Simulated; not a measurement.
Here is the system:

```xyz
2
Lattice="0.0000 2.1114 2.1114 2.1114 0.0000 2.1114 2.1114 2.1114 0.0000" Properties=species:S:1:pos:R:3 pbc="T T T"
Ti     0.0000     0.0000     0.0000
N      2.1114     2.1114     2.1114
```

Method: PBEsol, DFPT electron-phonon coupling, linearised Boltzmann equation (plane waves, PAW, scalar-relativistic). Condition of this run: hydrostatic pressure -4 GPa (the target of the relaxation). How the cell was made: relaxed with this functional, without spin-orbit coupling, then loaded as said.

### Question
Predict λ, the logarithmic mean phonon energy and the superconducting Tc for μ* = 0.13 referred to 42 meV.

### Answer
λ = 0.69, ħω_log = 35 meV, Tc 9.8 K from the anisotropic Eliashberg equations. μ* is a chosen number, and Tc is 15.8 K at 0.08 and 7.0 K at 0.16.

A metal at this level (no band gap). The phonons are harmonic. Spin-orbit coupling is left out. For metals of groups 4 to 10, Tc at these values of μ* can lie well above the measured one. Halving the electron mesh (36x36x36) moves the coupling by up to 2 %, Tc by up to 4 %. Smearing 0.20 eV; phonons on a 6x6x6 q mesh, which this run doesn't test.
